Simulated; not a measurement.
## The 1x1 (111) surface of rock-salt TiN (cut with top plane Ti)

Host crystal: rock-salt TiN, a metal or without a clear band gap (PBE).

All values below come from PBE (plane waves to 420 eV, PAW).

Slab: 14 atoms in a 2x1 cell, already relaxed at the start, 7.2 Å thick (thin: gaps and levels are the slab's own); k 5x10x1, smearing 0.1 eV, dipole-corrected; 6 atoms held, the rest relaxed; start symmetry kept, larger cells not searched; no spin, no spin-orbit, no U.

work function of the top face: 4.64 eV
cost: roughly 50 core-seconds (from the relaxed start)
